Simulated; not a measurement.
Abridged output:

```
Relaxation: its limit of steps is 45 (relax.max_steps)
Pseudopotential: Zn, paw, valence charge 12
Pseudopotential: Sn, paw, valence charge 14
Crystal: 8 atoms, lattice volume = 227.218 Å³
Basis set: ecut = 420 eV, 4451 PW (Γ), exchange–correlation on 96×90×96 points (8 copies of the dense FFT grid, shifted against one another)
Bands: 66, of which v1, the nominal top of the filled ones, is band 55 counted from 1 (54 counted from 0)
Symmetry: 1 space group operations
k-points: 172 of 343 (time reversal used)
Functional: x = pbe(κ = 0.804, μ = 0.2195149727645171), c = pbe(β = 0.06672455060314922)
SCF iter   1: F=—  HF=-45487.789248 eV  |F-HF|=—  |Δ(HF+E_count)|=         —  Δρ=1.18e-3  dr2=5.25e-3  ethr=1.77e-3  ⟨swp⟩=6.9  Hψ=45949  notcnv=0  defer=139
SCF iter   2: F=—  HF=-45487.783243 eV  |F-HF|=—  |Δ(HF+E_count)|=   6.01e-3  Δρ=6.97e-4  dr2=2.42e-3  ethr=4.77e-6  ⟨swp⟩=2.2  Hψ=21764  notcnv=0  defer=262
SCF 1 converged in 10 iterations: F = -45487.783023 eV  dr2 = 1.45e-10
relax step   1: F+E_penalty+E_count = -45487.78302283 eV  Δ(F+E_penalty+E_count) = +0.000e0 eV  max|allowed force component| = 2.425e-1 eV/Å  Δτ_max = 0.0000 Å  (10 SCF iters, accepted)
Crystal: 8 atoms, lattice volume = 227.218 Å³
SCF iter   1: F=—  HF=-45487.821661 eV  |F-HF|=—  |Δ(HF+E_count)|=         —  Δρ=1.92e-3  dr2=8.01e-3  ethr=6.54e-6  ⟨swp⟩=2.0  Hψ=37882  notcnv=0  defer=419
SCF iter   2: F=—  HF=-45487.820906 eV  |F-HF|=—  |Δ(HF+E_count)|=   7.54e-4  Δρ=1.13e-3  dr2=3.54e-3  ethr=6.54e-6  ⟨swp⟩=1.0  Hψ=10933  notcnv=0  defer=419
SCF 2 converged in 9 iterations: F = -45487.820441 eV  dr2 = 7.28e-10
relax step   2: F+E_penalty+E_count = -45487.82044101 eV  Δ(F+E_penalty+E_count) = -3.742e-2 eV  max|allowed force component| = 1.219e-1 eV/Å  Δτ_max = 0.0734 Å  (9 SCF iters, accepted)
Crystal: 8 atoms, lattice volume = 227.218 Å³
SCF iter   1: F=—  HF=-45487.869455 eV  |F-HF|=—  |Δ(HF+E_count)|=         —  Δρ=4.39e-3  dr2=4.94e-2  ethr=3.66e-4  ⟨swp⟩=6.6  Hψ=36853  notcnv=0  defer=317
SCF iter   2: F=—  HF=-45487.864141 eV  |F-HF|=—  |Δ(HF+E_count)|=   5.31e-3  Δρ=2.56e-3  dr2=2.24e-2  ethr=4.49e-5  ⟨swp⟩=1.5  Hψ=13269  notcnv=0  defer=373
SCF 3 converged in 10 iterations: F = -45487.860385 eV  dr2 = 4.30e-10
relax step   3: F+E_penalty+E_count = -45487.86038474 eV  Δ(F+E_penalty+E_count) = -3.994e-2 eV  max|allowed force component| = 7.883e-3 eV/Å  Δτ_max = 0.1733 Å  (10 SCF iters, accepted)
SCF converged after 10 iterations
[...]
Fermi energy:    9.261415 eV
--- Forces (eV/Å), atoms counted from 1 ---
  atom   1  Zn     0.00066936    -0.00082812     0.00059802
  atom   2  Sn     0.00058410     0.00044170    -0.00226250
  atom   3  Sn    -0.00078912     0.00053252     0.00463825
  atom   4  Sn    -0.00015476    -0.00048211    -0.00018504
  atom   5  Sn    -0.00001121     0.00150531     0.00420904
  atom   6  Sn     0.00609101     0.00117317    -0.00544995
  atom   7  Sn     0.00149382    -0.00330094     0.00394416
  atom   8  Sn    -0.00788306     0.00095866    -0.00549235
--- Stress (GPa, compression-positive) ---
       -2.445751      -0.000575       0.000172
       -0.000575      -2.425637       0.000109
        0.000172       0.000109      -1.884375
  P = ⅓ Tr σ = -2.2519 GPa (-22.519 kbar)
--- Relaxed structure (3 steps of the walk, 3 accepted, 0 SCFs on fresh bases) ---
  atoms:
    - { symbol: Zn, position: [0.0019645341147335204, 0.37337737066467425, 0.5029836798978392] }
    - { symbol: Sn, position: [0.5027866459199312, 0.6232711896960916, 0.0017604841802983779] }
    - { symbol: Sn, position: [0.0019746034993672473, 0.8718026173256277, 0.5026331810787564] }
    - { symbol: Sn, position: [0.5028296843020651, 0.12317134434059407, 0.001948824908634227] }
    - { symbol: Sn, position: [0.0027023051742657267, 0.03003184190811362, 0.03011709921001456] }
    - { symbol: Sn, position: [0.47568394943242476, 0.2436139184625085, 0.5018866029585077] }
    - { symbol: Sn, position: [0.002903825436818665, 0.5026913199586986, -0.024377502953894622] }
    - { symbol: Sn, position: [0.528210763620394, 0.7173403744436919, 0.5018189750198443] }
```

Q: What was computed, and what are the main results?

A: ZnSn7, 8 atoms in the cell, with PBE (plane waves to 420 eV, PAW, scalar-relativistic without spin-orbit coupling). The last SCF converged to F = -45487.860385 eV, or -5685.9825 eV per atom, at a pressure of -2.25 GPa. The total energy compares only with runs of the same code, potentials and settings.

The cell is small, so the values are those of an ordered compound at a high defect concentration; dilute-limit values will differ. The cell was made from Sn (space group I4_1/amd, No. 141) by this change: Zn on a Sn site. The defect cell is not spin-polarised.

Keys are those of the program.
